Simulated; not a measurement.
## WO3 under a change: pressure 3 GPa

The parent structure is WO₃ (space group P6/mmm, No. 191; a = 7.390 Å, c = 3.800 Å).

It is then changed as follows: a hydrostatic pressure of 3 GPa.

All numbers come from an electronic-structure code, PBEsol, PAW, cutoff 420 eV, without spin-orbit coupling. Γ-centred 4×4×7 mesh, Fermi–Dirac width 0.05 eV.

The density increases by 0.10 g/cm³ (6.43 g/cm³ → 6.53 g/cm³) and the lattice parameter a shrinks by 0.043 Å, from 7.390 Å to 7.347 Å. The c/a ratio stays essentially unchanged (0.514 against 0.515) and the band gap increases by 0.02 eV, from 0.61 eV to 0.63 eV. The gap character remains indirect, A → Γ and the mean gap deformation potential ΔEg/Δln V comes out as -1.0 eV. The width of the top valence band rises by 0.026 eV to 1.12 eV and the electron mass changes from 0.16 mₑ along c, 0.33 mₑ across (at Γ) to 0.16 mₑ along c, 0.32 mₑ across (at Γ).

Spin-orbit coupling, missing from the scalar runs, can matter with W. Load acts through the strain it causes; cell and atoms are relaxed under it. Effective masses come from finite differences of ±0.01 Å⁻¹. Whether these cells are dynamically stable was not tested.
